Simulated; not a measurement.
Take Si in the diamond structure (space group Fd-3m, No. 227) as the base.

```
CELL_PARAMETERS angstrom
      0.00000     2.73494     2.73494
      2.73494     0.00000     2.73494
      2.73494     2.73494     0.00000
ATOMIC_POSITIONS crystal
  Si 0.50000 0.50000 0.50000
  Si 0.75000 0.75000 0.75000
```

Cartesian axes are those of the cell as printed.

All numbers come from an electronic-structure code, PBE, PAW, cutoff 420 eV, without spin-orbit coupling, earlier PAW set.

Strains are applied to the cell and any free atomic positions relax; under biaxial strain the out-of-plane vector relaxes too.

One change was made to it. Results:

```tsv
quantity	base	after
smallest direct gap	2.55 eV	2.18 eV
pressure (mean of the normal stresses, compression positive)	0.00 GPa	0.17 GPa
band gap	0.61 eV	0.40 eV
```

Q: Which of these changes matches the shifts?
A) biaxial strain −1.51 %, plane normal [001], relaxed out of plane
B) strain tensor (xx, yy, zz, yz, xz, xy) = (+0.24, −0.67, +0.26, +0.71, +1.31, +0.44) %
C) biaxial strain −1.04 %, plane normal [001], relaxed out of plane
D) strain tensor (xx, yy, zz, yz, xz, xy) = (+0.54, −0.99, +0.05, −0.35, −1.55, −0.10) %
E) isotropic strain +0.79 %

A: B, strain tensor (xx, yy, zz, yz, xz, xy) = (+0.24, −0.67, +0.26, +0.71, +1.31, +0.44) %. For comparison, the band gap in the other runs: biaxial strain −1.04 %, plane normal [001], relaxed out of plane gives 0.49 eV; strain tensor (xx, yy, zz, yz, xz, xy) = (+0.54, −0.99, +0.05, −0.35, −1.55, −0.10) % gives 0.33 eV; biaxial strain −1.51 %, plane normal [001], relaxed out of plane gives 0.44 eV; isotropic strain +0.79 % gives 0.66 eV.

Stability against distortions was not tested.
